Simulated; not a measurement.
# Effect of biaxial strain +3.00 %, plane normal [001], relaxed out of plane on Ge

The parent structure is Ge in the diamond structure (space group Fd-3m, No. 227; a = 5.7617 Å). Axes: x, y, z lie along the cube axes.

Now apply this change: biaxial strain +3.00 %, plane normal [001], relaxed out of plane (Cartesian); in-plane vectors clamped, the third vector and the atoms free.

The values are results of PBE (PAW; 420 eV plane waves; spin-orbit coupling left out), not measurements. k-mesh 14×14×14 (Γ-centred); smearing 0.05 eV (Fermi–Dirac).

The volume per atom increases by 0.91 Å³ (23.91 Å³ → 24.82 Å³) and the shortest interatomic distance increases by 3.3 pm (249.5 pm → 252.8 pm). The energy grows by 14 meV/atom and the pressure (mean of the normal stresses, compression positive) goes from zero to -2.0 GPa. The band gap is still zero and the out-of-plane strain comes out as -2.16 % (rough). The mean in-plane stress (compression positive) comes out as -3.0 GPa (rough).

Without a gap, meshes like the base's 14×14×14 leave anisotropic stresses uncertain by several tenths of a GPa, and small strain energies with them. Stability against distortions was not tested. A zero or small gap of Ge can be the functional's error rather than a property of the material.
